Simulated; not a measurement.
# Worked example: self-consistent single point of CaF2 (Fm-3m, 3 atoms in the cell) in the unnamed code

Method of the run: PBE, PAW files (plane waves; the unnamed code).

The input file:

Unnamed-code input:
```yaml
crystal:
  lattice:
    - [0.00000000, 2.76629900, 2.76629900]
    - [2.76629900, 0.00000000, 2.76629900]
    - [2.76629900, 2.76629900, 0.00000000]
  atoms:
    - { symbol: Ca, position: [0.00000000, 0.00000000, 0.00000000] }
    - { symbol: F, position: [0.75000000, 0.75000000, 0.75000000] }
    - { symbol: F, position: [0.25000000, 0.25000000, 0.25000000] }
kpoints:
  mp_grid:
    grid: [7, 7, 7]
hamiltonian:
  xc: pbe
  pseudopotentials:
    paw: { folder: ./paw }
    kind: paw
scf:
  occupations:
    method: fixed
output:
  forces: true
  eigenvalues: true
  stress: true
```

Output (repeated stretches shortened):

```
WARN basis.ecutwfc = 420 eV, the default
WARN dft: RAYON_NUM_THREADS=1 ignored (pool sized by the plan → 1); use --threads N
Pseudopotentials: kind: paw
Pseudopotential: Ca, paw, valence charge 10
Pseudopotential: F, paw, valence charge 7
Crystal: 3 atoms, lattice volume = 42.338 Å³
Basis set: ecut = 420 eV, 869 PW (Γ), exchange–correlation on 54×54×54 points (8 copies of the dense FFT grid, shifted against one another)
Bands: 16, of which v1, the nominal top of the filled ones, is band 12 counted from 1 (11 counted from 0)
Symmetry: 48 space group operations
Space group: Fm-3m (ITA 225), of the structure as read, at distance tolerance 3.5e-5 Å
k-points: 20 of 343
Initial density: superposition of atomic densities (chi_scale 0.1, normalization cell, long waves kept (reshape's long-wave potential 0.00 eV rms))
Initial wavefunctions: pseudopotential atomic-orbital guess
Eigensolver: davidson
Functional: x = pbe(κ = 0.804, μ = 0.2195149727645171), c = pbe(β = 0.06672455060314922)
SCF iter   1: F=—  HF=-3442.822202 eV  |F-HF|=—  |Δ(HF+E_count)|=         —  Δρ=1.58e-1  dr2=1.04e1  ethr=3.10e-3  ⟨swp⟩=4.5  Hψ=1617  notcnv=0  defer=30
all-band conjugate gradients solve this SCF's bands
preconditioner: auto → none
SCF iter   2: F=—  HF=-3440.851764 eV  |F-HF|=—  |Δ(HF+E_count)|=    1.97e0  Δρ=1.17e-1  dr2=3.72e0  ethr=3.10e-3  ⟨swp⟩=4.0  Hψ=944  notcnv=0  defer=19
SCF iter   3: F=—  HF=-3439.784769 eV  |F-HF|=—  |Δ(HF+E_count)|=    1.07e0  Δρ=1.56e-2  dr2=9.95e-2  ethr=3.10e-3  ⟨swp⟩=2.9  Hψ=697  notcnv=0  defer=18
SCF iter   4: F=—  HF=-3439.811189 eV  |F-HF|=—  |Δ(HF+E_count)|=   2.64e-2  Δρ=6.24e-3  dr2=1.02e-2  ethr=4.15e-4  ⟨swp⟩=2.0  Hψ=603  notcnv=0  defer=34
SCF iter   5: F=—  HF=-3439.818423 eV  |F-HF|=—  |Δ(HF+E_count)|=   7.23e-3  Δρ=1.40e-3  dr2=7.36e-4  ethr=4.25e-5  ⟨swp⟩=3.0  Hψ=619  notcnv=0  defer=37
SCF iter   6: F=—  HF=-3439.818201 eV  |F-HF|=—  |Δ(HF+E_count)|=   2.22e-4  Δρ=2.51e-4  dr2=3.29e-5  ethr=3.07e-6  ⟨swp⟩=2.5  Hψ=494  notcnv=0  defer=37
SCF iter   7: F=—  HF=-3439.817876 eV  |F-HF|=—  |Δ(HF+E_count)|=   3.26e-4  Δρ=3.20e-5  dr2=2.86e-7  ethr=1.37e-7  ⟨swp⟩=2.0  Hψ=521  notcnv=0  defer=33
SCF iter   8: F=-3439.817875 eV  HF=-3439.817875 eV  |F-HF|=1.89e-9  |Δ(HF+E_count)|=   2.37e-8  Δρ=2.33e-6  dr2=7.32e-10  ethr=4.17e-10  ⟨swp⟩=7.1  Hψ=1840  notcnv=0
SCF 1 converged in 8 iterations: F = -3439.817875 eV  dr2 = 7.32e-10
SCF converged after 8 iterations
Free energy (F): -3439.817875 eV
Harris-Foulkes:  -3439.817875 eV  (|F-HF|=1.89e-9)
Internal energy: -3439.817875 eV  (E = F + TS)
E sigma→0 (E₀):  -3439.817875 eV
Fermi energy:    2.939920 eV
--- Per-component energies (eV) ---
  E_band       = -195.671265
  E_kinetic    = 650.768388
  E_local      = -1832.304661  (includes V_loc(G=0)·N_el)
  E_nonlocal   = 264.124110
  E_hartree    = 649.171405
  E_xc         = -283.777687
  E_vxc        = -358.675111  (∫ρ·V_xc dr)
  E_paw        = -1275.253134  (= ΣΔE_a)
  E_vpaw       = -217.928236  (= ΣTr[D̂ρ^β])
  E_aug_tail   = 0.001400  (compensation charges beyond the density's cutoff)
  E_ewald      = -1612.547697
  E_smearing   = -0.000000  (= −TS)
  E_closure    = -0.000000  (closes the sum)
  Σ components = -3439.817875   (vs F -3439.817875, Δ=0.00e0)
--- Forces (eV/Å), atoms counted from 1 ---
  atom   1  Ca    -0.00000000     0.00000000     0.00000000
   [... zero for the other atoms too ...]
  max |Σ_I F_I| component: 9.25e-18 eV/Å
--- Stress (GPa, compression-positive) ---
       -0.882254      -0.000000       0.000000
       -0.000000      -0.882254      -0.000000
       -0.000000      -0.000000      -0.882254
  P = ⅓ Tr σ = -0.8823 GPa (-8.823 kbar)
  The stress holds the Pulay correction. Without it, at fixed plane waves, as pw.x and ABINIT print it: P = -1.1767 GPa
--- Band table (eV; the first three rows and the last of 20) ---
  k-point 0: bands = ["-33.2574", "-16.8650", "-16.1542", "-14.1917", "-14.1917", "-14.1917", "0.9808", "0.9808", "0.9808", "2.7192", "2.7192", "2.7192", "10.0410", "11.9838", "11.9838", "13.8896"]
  k-point 1: bands = ["-33.2524", "-16.9117", "-16.2015", "-14.1983", "-14.1983", "-14.1083", "1.0659", "1.0659", "1.1295", "2.5007", "2.6322", "2.6322", "10.5422", "12.0209", "12.0209", "13.7136"]
  k-point 2: bands = ["-33.2411", "-16.9769", "-16.3505", "-14.2131", "-14.2131", "-13.9137", "1.2807", "1.2807", "1.4544", "2.0846", "2.4188", "2.4188", "11.5953", "12.1038", "12.1038", "13.4956"]
  k-point 19: bands = ["-33.2226", "-16.9032", "-16.7841", "-14.2719", "-13.9534", "-13.8210", "0.7805", "1.0503", "1.8112", "2.0974", "2.6577", "2.8490", "11.3032", "12.5006", "12.5774", "12.8240"]
```

The run converged in 8 iterations.

The starting cell comes from a database of computed structures (which also holds hypothetical and non-ambient phases and stackings), without a prior relaxation at this level. Its lattice was rescaled by a random factor within 2.5 % of one. The unnamed code's pressure includes its estimate of the finite-basis (Pulay) stress.
